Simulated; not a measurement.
Start of a relaxation of zinc blende ZnTe, (001) cell, strained to CdTe -1.0% (held in plane at the lattice of CdTe strained by -1 %):

```xyz
4
Lattice="4.6330 0.0000 0.0000 0.0000 4.6330 0.0000 0.0000 0.0000 5.9150" Properties=species:S:1:pos:R:3 pbc="T T T"
Zn     0.0000     0.0000     0.0000
Te     2.3165     0.0000     1.4788
Zn     2.3165     2.3165     2.9575
Te     0.0000     2.3165     4.4363
```

Method: PBE (plane waves to 420 eV, PAW). Spin–orbit coupling is left out. Its k-point mesh 7×7×5, Fermi–Dirac width 0.01 eV.

Held fixed: cell quantities a, b, angles; free forces relaxed under 0.01 eV/Å.

What does it relax into, and how much energy is released?

The energy falls by 0.011 eV, and the end has space group I-4m2, which the start had and the run cannot lower.

```xyz
4
Lattice="4.6330 0.0000 0.0000 0.0000 4.6330 0.0000 0.0000 0.0000 5.7648" Properties=species:S:1:pos:R:3 pbc="T T T"
Zn     0.0000     0.0000     0.0000
Te     2.3165     0.0000     1.4412
Zn     2.3165     2.3165     2.8824
Te     0.0000     2.3165     4.3236
```
